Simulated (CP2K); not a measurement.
Worked example: self-consistent single point of a (001) slab of WS2 (cut from a parent of space group no. 194; 6 atoms in the cell) in CP2K.

Level of theory: PBE, GPW, DZVP-MOLOPT-SR-GTH basis, GTH-PBE potentials (GTH_POTENTIALS) run with CP2K 2026.2.

The change in words: vacuum of 6 angstrom (first run: 14 Å); SURFACE_DIPOLE_CORRECTION: default → T. Reference geometry:
```
WS2
1.0
    3.14055     0.00000     0.00000
   -1.57028     2.71980     0.00000
    0.00000     0.00000    23.28589
W S
2 4
Direct
  0.66667   0.33333   0.63187
  0.33333   0.66667   0.36813
  0.66667   0.33333   0.43565
  0.33333   0.66667   0.69939
  0.33333   0.66667   0.56435
  0.66667   0.33333   0.30061
```

Reference input (self-consistent single point, DFT PBE, GPW, DZVP-MOLOPT-SR-GTH basis, GTH-PBE potentials (GTH_POTENTIALS)): CUTOFF = 500 Ry; REL_CUTOFF = 40 Ry; SMEAR/METHOD = FERMI_DIRAC; ELECTRONIC_TEMPERATURE = 580.23 K; KPOINTS/SCHEME = MONKHORST-PACK 4 4 1; GAMMA_CENTERED = T; XC_FUNCTIONAL = PBE; W/BASIS_SET = DZVP-MOLOPT-SR-GTH-q14; W/POTENTIAL = GTH-PBE-q14; S/BASIS_SET = DZVP-MOLOPT-SR-GTH-q6; S/POTENTIAL = GTH-PBE-q6; METHOD = GPW. This run's input differs from it in these lines:

```diff
@@ -11,2 +11,4 @@
     POTENTIAL_FILE_NAME GTH_POTENTIALS
+    SURFACE_DIPOLE_CORRECTION T
+    SURF_DIP_DIR Z
     &QS
@@ -65,3 +67,3 @@
       B -1.57027500 2.71979600 0.00000000
-      C 0.00000000 0.00000000 23.28589300
+      C 0.00000000 0.00000000 15.28590200
       PERIODIC XYZ
@@ -70,8 +72,8 @@
       SCALED
-      W        0.66666700     0.33333300     0.63187100
-      W        0.33333300     0.66666700     0.36812900
-      S        0.66666700     0.33333300     0.43564600
-      S        0.33333300     0.66666700     0.69938900
-      S        0.33333300     0.66666700     0.56435400
-      S        0.66666700     0.33333300     0.30061100
+      W        0.66666700     0.33333300     0.70088700
+      W        0.33333300     0.66666700     0.29911300
+      S        0.66666700     0.33333300     0.40196600
+      S        0.33333300     0.66666700     0.80374100
+      S        0.33333300     0.66666700     0.59803400
+      S        0.66666700     0.33333300     0.19625900
     &END COORD
```

Output (repeated stretches shortened):

```
 SCF WAVEFUNCTION OPTIMIZATION

  Step     Update method      Time    Convergence         Total energy    Change

 *******************************************************************************
 *   ___                                                                       *
 *  /   \                                                                      *
 * [ABORT]                                                                     *
 *  \___/       Dipole correction needs more vacuum space above the surface    *
 *    |                                                                        *
   [... lines left out ...]
 * / \                                                    surface_dipole.F:207 *
 *******************************************************************************

 ===== Routine Calling Stack =====

            9 calc_dipsurf_potential
            8 qs_ks_build_kohn_sham_matrix
            7 rebuild_ks_matrix
            6 qs_ks_update_qs_env
            5 scf_env_do_scf_inner_loop
            4 scf_env_do_scf
            3 qs_energies
            2 qs_forces
            1 CP2K
Abort(1) on node 0 (rank 0 in comm 0): application called MPI_Abort(MPI_COMM_WORLD, 1) - process 0
```

The program stopped with an error. 

The starting cell has typed, rounded lattice constants, without a prior relaxation at this level. The slab is cut from that crystal, and its faces are unrelaxed. Its lattice was rescaled by up to half a per cent. Values carry the incompleteness of an atom-centred basis.
